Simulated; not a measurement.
Base system: BaF2 (space group P6_3/mmc, No. 194; a = 4.358 Å, c = 5.996 Å; a cell from a computed database, its experimental status unchecked). Axes: x lies along a and z along c of the hexagonal cell.

It is then changed as follows: tensor shear ε_xy = +3.48 % (engineering shear γ = 0.0696); the atoms relax in the strained cell.

Levels (PAW): PBEsol (420 eV, no spin-orbit coupling); r2SCAN (500 eV, no spin-orbit coupling); HSE06 (420 eV, without spin-orbit coupling).

One geometry, relaxed with PBEsol, under each level:

```json
[
 {"level": "PBEsol", "band gap": "6.17 eV", "lowest conduction level above the VBM at special points": "Γ 6.37 eV; A 7.10 eV; B 7.22 eV; Y₂ 7.24 eV", "pressure": "0.58 GPa"},
 {"level": "r2SCAN", "band gap": "___", "lowest conduction level above the VBM at special points": "___", "pressure": "___"},
 {"level": "HSE06", "band gap": "8.31 eV", "lowest conduction level above the VBM at special points": "Γ 8.61 eV; A 9.25 eV; B 9.42 eV", "pressure": "–"}
]
```

Task: Give the withheld r2SCAN results.

Result: 
- r2SCAN, band gap: 6.96 eV
- r2SCAN, lowest conduction level above the VBM at special points: Γ 7.32 eV; A 7.85 eV; B 8.07 eV; Y₂ 8.05 eV
- r2SCAN, pressure: 2.60 GPa

Single points use the geometry relaxed with PBEsol. Their cutoffs differ, which shifts pressures a little. The hybrid gap comes from the SCF mesh plus the semilocal run's edge points and a few special points and is an upper bound. Stability against distortions was not tested. Under tensor shear ε_xy = +3.48 % the cell ends below the base's energy or with stress of the wrong sign: the atoms slid into a distortion or the cell is elastically unstable, so the base is not a stable minimum at this level. k-point labels follow each cell's own Brillouin zone.
